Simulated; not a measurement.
```yaml
crystal:
  lattice:
    - [3.48297, 0.00000, 0.00000]
    - [-1.74149, 3.01634, 0.00000]
    - [0.00000, 0.00000, 39.70000]
  atoms:
    - { symbol: Se, position: [0.66667, 0.33333, 0.23754] }
    - { symbol: Ti, position: [0.00000, 0.00000, 0.27709] }
    - { symbol: Se, position: [0.33333, 0.66667, 0.31614] }
    - { symbol: Se, position: [0.66667, 0.33333, 0.38659] }
    - { symbol: Ti, position: [0.00000, 0.00000, 0.42576] }
    - { symbol: Se, position: [0.33333, 0.66667, 0.46491] }
    - { symbol: Se, position: [0.66667, 0.33333, 0.53509] }
    - { symbol: Ti, position: [0.00000, 0.00000, 0.57424] }
    - { symbol: Se, position: [0.33333, 0.66667, 0.61341] }
    - { symbol: Se, position: [0.66667, 0.33333, 0.68386] }
    - { symbol: Ti, position: [0.00000, 0.00000, 0.72291] }
    - { symbol: Se, position: [0.33333, 0.66667, 0.76246] }
```

Level of theory: PBE+D3(BJ) (plane waves to 420 eV, PAW). Scalar-relativistic, without spin–orbit coupling; the runs are not spin-polarised. Its k-point mesh 15×15×1, Fermi–Dirac width 0.05 eV. A dipole correction is on.

Problem. Name the layers and their stacking, and give its main results.

Solution. 4 layers of TiSe2, started at parallel, no shift (TiSe2 octahedral (1T); facing atoms over hollows or bridges).
```
Item                                                                   Result
-----------------------------------------------------------  ----------------
step of the vacuum level across the stack (top less bottom)           0.00 eV
work functions of the lower and upper faces                  5.34 and 5.34 eV
```
